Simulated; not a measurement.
Take Ta in the bcc (W type) structure (space group Im-3m, No. 229; a = 3.282 Å) as the base.

It is then changed as follows: cell and atoms relaxed at a pressure of 2.1 GPa.

Levels (PAW): PBEsol (420 eV, no spin-orbit coupling); r2SCAN (500 eV, without spin-orbit coupling).

The geometry is relaxed with PBEsol.

- PBEsol pressure: 2.1 GPa

With r2SCAN at the same geometry, the pressure grows by 4.6 GPa to 6.7 GPa.

Single points use the geometry relaxed with PBEsol. Their cutoffs differ, which shifts pressures a little. Load acts through the strain it causes; cell and atoms are relaxed under it. Stability against distortions was not tested. All final runs are without spin polarisation.
